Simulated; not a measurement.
The starting structures come from a database of crystals and need not be the phases stable at ambient conditions.

 Where the default PAW files enter, the runs use the earlier of the program's two default sets.

Crystal: VCu3S4 (P-43m, not sure to be the ambient phase, 8 atoms a cell, 19.4 Å³ an atom); both levels run on this one cell.

Complex bands along the normal of (001) by the program (plane waves, PAW, no spin-orbit coupling). r2SCAN gives a gap of 1.19 eV and a slowest mid-gap decay of 0.253 1/Å.

Question: What does PBE give on the same cell, and what does that do to the current through 2 nm?

Answer: Gap 1.05 eV, κ = 0.238 1/Å. The mid-gap transmission through 2 nm changes by exp(2 × 20 × (0.253 − 0.238)) = a factor of 1.8 against r2SCAN.

The program is a first-principles code.
